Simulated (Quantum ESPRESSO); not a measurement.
Quantum ESPRESSO is run on FeS2 (Pa-3, 12 atoms in the cell), and the run fails. The aim is a self-consistent single point with DFT, PBE, plane waves, PSlibrary ultrasoft (PBE) pseudopotentials.

The input file:

```fortran
&CONTROL
   calculation = 'scf'
   prefix = 'run'
   outdir = './out'
   pseudo_dir = './'
   tprnfor = .true.
   tstress = .true.
/
&SYSTEM
   ibrav = 1
   celldm(1) = 10.0496126636
   nat = 12
   ntyp = 2
   ecutwfc = 55
   ecutrho = 55
   occupations = 'smearing'
   smearing = 'gauss'
   degauss = 0.000734986
/
&ELECTRONS
   conv_thr = 1.0d-10
/
ATOMIC_SPECIES
Fe    55.8450  Fe.pbe-n-rrkjus_psl.1.0.0.UPF
S     32.0600  S.pbe-n-rrkjus_psl.1.0.0.UPF
ATOMIC_POSITIONS {crystal}
Fe    0.0000000000    0.5000000000    0.5000000000
Fe    0.5000000000    0.5000000000    0.0000000000
Fe    0.5000000000    0.0000000000    0.5000000000
Fe    0.0000000000    0.0000000000    0.0000000000
S     0.3853800000    0.1146200000    0.8853800000
S     0.6146200000    0.8853800000    0.1146200000
S     0.1146200000    0.8853800000    0.3853800000
S     0.8853800000    0.1146200000    0.6146200000
S     0.8853800000    0.3853800000    0.1146200000
S     0.1146200000    0.6146200000    0.8853800000
S     0.6146200000    0.6146200000    0.6146200000
S     0.3853800000    0.3853800000    0.3853800000
K_POINTS {automatic}
3 3 3  0 0 0
```

The program printed (abridged):

```
     file Fe.pbe-n-rrkjus_psl.1.0.0.UPF: wavefunction(s)  3D renormalized

 %%%%%%%%%%%%%%%%%%%%%%%%%%%%%%%%%%%%%%%%%%%%%%%%%%%%%%%%%%%%%%%%%%%%%%%%%%%%%%
     Error in routine set_cutoff (1):
     ecutrho <= ecutwfc?!?
 %%%%%%%%%%%%%%%%%%%%%%%%%%%%%%%%%%%%%%%%%%%%%%%%%%%%%%%%%%%%%%%%%%%%%%%%%%%%%%

     stopping ...
```

From the messages shown, name the fault and mend the input.

The fault is a density cutoff or grid that is too coarse; here the program stops on it instead of giving results. To fix it, restore the density cutoff. The program stopped before any SCF iteration.

An input that runs soundly differs in these lines (not the only fix; some lines may just follow from the change or write a value another way):
```diff
-   ecutrho = 55
+   ecutrho = 330
```

With that input, the run converged in 14 iterations: free energy E − TS -5617.4252 eV; top of the valence band (on the code's own zero) 12.06 eV; gap on the k-point mesh 0.69 eV; pressure 9.42 GPa; largest force (vector length) 0.575 eV/Å (DFT, PBE, plane waves, PSlibrary ultrasoft (PBE) pseudopotentials).

On the sound input: the starting cell comes from a database of computed structures (which also holds hypothetical and non-ambient phases and stackings), without a prior relaxation at this level. Its lattice was rescaled by a random factor within 2.5 % of one. With a pressure of about 9 GPa the cell is away from its equilibrium volume at this level.
